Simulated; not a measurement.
Step 14 of a relaxation of a melt-quenched model of amorphous Si28Te28. It is a model cell: composition and starting density were chosen by hand, and all elements were melted together.

```
CELL_PARAMETERS angstrom
     11.50349     0.00000     0.00000
      0.00000    11.50349     0.00000
      0.00000     0.00000    11.50349
ATOMIC_POSITIONS crystal
  Si 0.27559 0.37968 0.67474
  Si 0.02600 0.65139 0.81268
  Si 0.57267 0.05136 0.15898
  Si 0.83481 0.53836 0.14500
  Si 0.82837 0.83969 0.25585
  Si 0.02553 0.56554 0.62605
  Si 0.20068 0.10728 0.89041
  Si 0.20835 0.51759 0.53336
  Si 0.21559 0.63755 0.88814
  Si 0.70920 0.69786 0.17575
  Si 0.36097 0.51870 0.79514
  Si 0.89842 0.10635 0.89180
  Si 0.34873 0.76659 0.80606
  Si 0.59535 0.34852 0.57674
  Si 0.91681 0.06966 0.51430
  Si 0.59407 0.78398 0.02299
  Si 0.88093 0.22271 0.38501
  Si 0.76612 0.99957 0.15457
  Si 0.80077 0.90865 0.44982
  Si 0.07867 0.05094 0.14922
  Si 0.90047 0.14409 0.19523
  Si 0.51272 0.36115 0.13637
  Si 0.64498 0.84026 0.57284
  Si 0.28913 0.55322 0.32305
  Si 0.67752 0.42838 0.23499
  Si 0.05159 0.98408 0.95163
  Si 0.69204 0.30310 0.39488
  Si 0.83892 0.12978 0.69491
  Te 0.36984 0.99908 0.80036
  Te 0.13513 0.90494 0.30819
  Te 0.77136 0.91865 0.95019
  Te 0.02061 0.51913 0.28827
  Te 0.49429 0.54534 0.59529
  Te 0.45351 0.86122 0.45801
  Te 0.84486 0.57082 0.91583
  Te 0.59131 0.10259 0.37759
  Te 0.42996 0.88074 0.13554
  Te 0.50002 0.52168 0.98042
  Te 0.57795 0.72662 0.80342
  Te 0.96379 0.74293 0.48115
  Te 0.26277 0.73945 0.60088
  Te 0.20270 0.52919 0.07567
  Te 0.37481 0.34019 0.31277
  Te 0.00756 0.75985 0.12974
  Te 0.54543 0.19543 0.99640
  Te 0.89110 0.28385 0.02500
  Te 0.75471 0.33704 0.73117
  Te 0.24032 0.18961 0.09260
  Te 0.10478 0.26745 0.76128
  Te 0.81365 0.55123 0.57016
  Te 0.08535 0.30716 0.40605
  Te 0.13681 0.05202 0.52018
  Te 0.63934 0.03881 0.68227
  Te 0.41845 0.22190 0.62100
  Te 0.01353 0.86720 0.75877
  Te 0.56787 0.60793 0.31768
```

Computed with PBE-D3(BJ), scalar-relativistic without spin-orbit coupling, PAW (unnamed code default set, large-core Te) (plane waves to 420 eV). Sampling: one k-point at (1/4, 1/4, 1/4); Fermi-Dirac width 0.05 eV; no spin polarisation.

Problem. What forces act on the atoms?

Solution. 
| atom | Fx | Fy | Fz |
|---|---|---|---|
| Si1 | -0.08 | 0.20 | 0.08 |
| Si2 | 0.05 | 0.03 | 0.02 |
| Si3 | 0.04 | 0.00 | 0.13 |
| Si4 | 0.00 | 0.01 | -0.11 |
| Si5 | 0.08 | 0.12 | -0.07 |
| Si6 | 0.18 | 0.18 | 0.06 |
| Si7 | -0.13 | -0.04 | 0.03 |
| Si8 | -0.12 | -0.09 | 0.02 |
| Si9 | 0.14 | -0.17 | 0.01 |
| Si10 | -0.01 | 0.00 | -0.04 |
| Si11 | 0.05 | -0.22 | 0.06 |
| Si12 | 0.07 | -0.09 | 0.19 |
| Si13 | 0.05 | 0.64 | 0.02 |
| Si14 | 0.04 | -0.07 | -0.17 |
| Si15 | -0.05 | -0.13 | -0.04 |
| Si16 | 0.13 | 0.11 | 0.04 |
| Si17 | -0.03 | -0.03 | 0.05 |
| Si18 | -0.03 | -0.03 | -0.09 |
| Si19 | 0.20 | -0.18 | 0.05 |
| Si20 | 0.00 | 0.10 | 0.00 |
| Si21 | -0.01 | -0.02 | -0.03 |
| Si22 | 0.05 | 0.06 | -0.05 |
| Si23 | -0.01 | 0.03 | -0.12 |
| Si24 | 0.11 | 0.01 | -0.03 |
| Si25 | -0.03 | 0.01 | -0.03 |
| Si26 | -0.01 | -0.05 | -0.02 |
| Si27 | 0.11 | 0.16 | 0.08 |
| Si28 | 0.01 | 0.01 | -0.09 |
| Te29 | -0.17 | -0.46 | 0.16 |
| Te30 | 0.15 | 0.03 | 0.06 |
| Te31 | -0.03 | 0.11 | -0.01 |
| Te32 | -0.17 | 0.15 | -0.19 |
| Te33 | -0.09 | -0.08 | 0.09 |
| Te34 | 0.21 | 0.06 | 0.02 |
| Te35 | -0.02 | -0.02 | 0.07 |
| Te36 | -0.11 | -0.13 | -0.10 |
| Te37 | 0.09 | 0.02 | -0.10 |
| Te38 | 0.02 | -0.08 | 0.00 |
| Te39 | -0.12 | 0.04 | 0.08 |
| Te40 | -0.07 | -0.33 | 0.12 |
| Te41 | -0.09 | -0.06 | -0.03 |
| Te42 | -0.02 | 0.07 | 0.06 |
| Te43 | -0.07 | 0.08 | 0.00 |
| Te44 | -0.15 | -0.08 | 0.02 |
| Te45 | 0.00 | 0.07 | 0.04 |
| Te46 | -0.09 | 0.04 | -0.05 |
| Te47 | -0.08 | 0.02 | -0.03 |
| Te48 | -0.04 | -0.03 | -0.04 |
| Te49 | 0.01 | -0.02 | -0.04 |
| Te50 | -0.02 | 0.05 | -0.08 |
| Te51 | -0.10 | 0.00 | 0.05 |
| Te52 | -0.01 | 0.09 | 0.10 |
| Te53 | 0.01 | 0.05 | -0.11 |
| Te54 | 0.08 | -0.16 | -0.08 |
| Te55 | 0.09 | 0.07 | -0.02 |
| Te56 | 0.02 | -0.05 | 0.07 |
(forces in eV/Å)
